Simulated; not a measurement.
System: interstitial H in MgF2 (Pnnm) (charge state +1). Level of theory: PBE, PAW (plane waves to 420 eV).

Settings: 72 host sites, the relaxed PBE lattice, the Γ point alone, smearing 0.01 eV, spin-restricted, no image-charge correction. Energies are static. The charge state is imposed; whether it is stable for some Fermi level was not computed. Sites that were not tried may lie lower. The start lies 0.16 eV above the lowest site run (PBE).

Barriers: single points on a 2×2×2 k-point mesh shifted by half a step at the bands' geometries.

The step: several atoms move together, H the farthest. Atoms about the jump, Cartesian Å from the middle of the jump, before and after:

```csv
atom,x0,y0,z0,x1,y1,z1
H1,-0.53,0.16,0.31,0.53,-0.16,-0.31
F2,0.47,0.09,1.01,0.65,-0.05,0.78
F3,0.75,0.01,-1.86,0.68,-0.02,-1.54
F4,-1.42,-0.27,-0.21,-1.70,-0.57,-0.33
Mg5,1.75,1.03,-0.41,1.99,1.28,-0.33
Mg6,-0.70,-1.71,1.35,-0.82,-1.53,1.22
F7,0.19,-2.34,-0.30,0.14,-2.40,-0.33
F8,0.23,2.37,-0.34,0.34,2.42,-0.33
Mg9,-0.62,-1.47,-1.93,-0.80,-1.51,-1.89
F10,3.07,-0.46,-0.32,3.12,-0.37,-0.33
```

Task: Give the saddle-point geometry and the barrier.

Result: 
```json
[
 {"atom": "H1", "x": "0.23", "y": "0.02", "z": "-0.15"},
 {"atom": "F2", "x": "0.54", "y": "0.02", "z": "0.81"},
 {"atom": "F3", "x": "0.66", "y": "0.07", "z": "-1.63"},
 {"atom": "F4", "x": "-1.65", "y": "-0.54", "z": "-0.33"},
 {"atom": "Mg5", "x": "1.96", "y": "1.21", "z": "-0.38"},
 {"atom": "Mg6", "x": "-0.85", "y": "-1.59", "z": "1.24"},
 {"atom": "F7", "x": "0.16", "y": "-2.37", "z": "-0.32"},
 {"atom": "F8", "x": "0.33", "y": "2.42", "z": "-0.33"},
 {"atom": "Mg9", "x": "-0.75", "y": "-1.49", "z": "-1.90"},
 {"atom": "F10", "x": "3.10", "y": "-0.41", "z": "-0.32"}
]
```
It lies 0.44 eV above the start and 0.029 eV above the end. The saddle point's order was not checked.
